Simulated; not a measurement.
Start from Ni in the fcc (Cu type) structure (space group Fm-3m, No. 225; ferromagnetic).

```
CELL_PARAMETERS angstrom
      0.00000     1.75938     1.75938
      1.75938     0.00000     1.75938
      1.75938     1.75938     0.00000
ATOMIC_POSITIONS crystal
  Ni 0.00000 0.00000 0.00000
```

Computed with an electronic-structure code, PBE, PAW, cutoff 420 eV, scalar-relativistic without spin-orbit coupling, earlier PAW set.

One change was made to it. Results:

```json
[
 {"quantity": "density", "base": "8.95 g/cm³", "after": "9.65 g/cm³"},
 {"quantity": "band gap", "base": "zero", "after": "zero"}
]
```

**Question.** Which change produced these results?
A. pressure −1 GPa
B. pressure 1.8 GPa
C. pressure 18 GPa

**Answer.** C, pressure 18 GPa. For comparison, the density in the other runs: pressure 1.8 GPa gives 9.03 g/cm³; pressure −1 GPa gives 8.90 g/cm³.

All runs are ferromagnetic, as real nickel is. Load acts through the strain it causes; cell and atoms are relaxed under it. No phonon test of stability was made. No other phases were tried under pressure.
